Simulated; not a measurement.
Take CdS in the zinc blende structure (space group F-43m, No. 216) as the base.

```xyz
2
Lattice="0.0000 2.8783 2.8783 2.8783 0.0000 2.8783 2.8783 2.8783 0.0000" Properties=species:S:1:pos:R:3 pbc="T T T"
Cd     0.0000     0.0000     0.0000
S      1.4392     1.4392     1.4392
```

Cartesian axes are those of the cell as printed.

The values are results of DFT with LDA, PAW potentials and a 420 eV plane-wave cutoff, no spin-orbit coupling, not measurements.

It is then changed as follows: the cell is compressed by 1.50 % along z with no lateral relaxation; the atoms relax in the strained cell.

**Question.** Estimate the effect on the energy relative to the base, hole mass and stress.

**Answer.** The energy rises by 1.4 meV/atom; the hole mass is 0.11 mₑ along z, 0.69 mₑ across (at Γ); the stress (xx, yy, zz, yz, xz, xy; compression positive) is (0.96, 0.96, 1.24, 0.00, 0.00, 0.00) GPa.

The levels and masses belong to the bands next to the band gap. Effective masses come from finite differences of ±0.01 Å⁻¹. Whether these cells are dynamically stable was not tested.
